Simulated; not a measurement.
**Ce: point defects**

Start from a 12-atom supercell of Ce in the fcc (Cu type) structure (space group Fm-3m, No. 225; a = 4.732 Å) at its relaxed geometry.

One neutral defect a cell, atoms relaxed at fixed cell.

Computed with Kohn–Sham DFT with the PBE functional, run with PAW and 420 eV plane waves, scalar-relativistic without spin-orbit coupling.

```tsv
variant	largest displacement of a host atom from its site in the perfect cell	pressure
perfect supercell	–	-0.1 GPa
K on a Ce site, symmetric start	0.07 Å	1.5 GPa
Ba on a Ce site	0.06 Å	1.5 GPa
La on a Ce site	0.03 Å	0.9 GPa
```

The magnetic state is the one reached from the starting moments; the real material's order can differ, and small cells can't hold many antiferromagnetic ones. Open 4f shells without U are poorly described, and the f state was not checked. The cell is small, so the values are those of an ordered compound at a high defect concentration; dilute-limit values will differ. Defects with a symmetric start kept the site's symmetry and may sit on a saddle; the others started slightly shaken. Seeded moments were not kept for K on a Ce site, the base, Ba on a Ce site and La on a Ce site. Spin-polarised in the final run: K on a Ce site, Ba on a Ce site and La on a Ce site; the other runs are not.
